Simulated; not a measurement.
Total energies of slabs of the (100) face of bcc W (10.140 Å² a face), relaxed in the 1x1 cell at growing thickness on one mesh; they count from the potentials' own zero. For a series of one composition E(N) = N·e + 2γA once the faces are apart.

These are PBE (plane waves to 420 eV, PAW) values and carry that method's errors.

```tsv
slab	atoms N	E (eV)
4 atoms	4	-41534.289
5 atoms	5	-51918.970
6 atoms	6	-62303.878
7 atoms	7	-72688.700
8 atoms	8	?
9 atoms	9	-93458.335
11 atoms	11	-114227.988
```

Problem. Fit a straight line y = a·x + b by least squares to the 6 complete rows (x: atoms N; y: E (eV)).

Solution. the means are x̄ = 7.0000000 and ȳ = -72688.69333; Σ(x − x̄)² = 34.000 and Σ(x − x̄)(y − ȳ) = -353083.937, so a = -10384.82168 and b = ȳ − a·x̄ = 5.0584. The largest residual is 0.0800. The slope is the bulk energy an atom on this mesh, and γ = b/2A = 4.00 J/m² (1 eV/Å² = 16.02 J/m²); the thickest slab against a separate bulk run gives 4.01 J/m².

Problem. What does the line predict for the withheld row, 8 atoms, and what did the calculation give?

Solution. the line gives -83073.515; the calculation gave -83073.499, a miss of 0.016, of the size of the fitted rows' scatter and rounding.
